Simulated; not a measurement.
A computed series for PbIF: thickness series

Start from PbIF (space group P4/nmm, No. 129; a = 4.2104 Å, c = 8.9009 Å).

Free-standing slabs (6 atom(s) a layer) normal to the stacking axis with 15 Å of vacuum; in-plane cell relaxed.

Method: Kohn–Sham DFT with the r2SCAN+rVV10 functional, run with PAW and 500 eV plane waves, no spin-orbit coupling.

Notes on the quantities. excess energy per area of both faces: slab less bulk energy over the cell's area: twice a surface energy.

```json
[
 {"change": "base", "gap character": "–", "excess energy per area of both faces": "–", "band gap": "2.14 eV"},
 {"change": "1 layer", "gap character": "indirect, X → Γ", "excess energy per area of both faces": "0.26 J/m²", "band gap": "2.73 eV"},
 {"change": "2 layers", "gap character": "direct at Γ", "excess energy per area of both faces": "0.27 J/m²", "band gap": "2.42 eV"},
 {"change": "3 layers", "gap character": "direct at Γ", "excess energy per area of both faces": "0.27 J/m²", "band gap": "2.30 eV"}
]
```

The excess energy carries the mismatch between the slab's and the bulk's meshes. With I and Pb present, leaving out spin-orbit coupling can change the band edges. Whether these cells are dynamically stable was not tested.
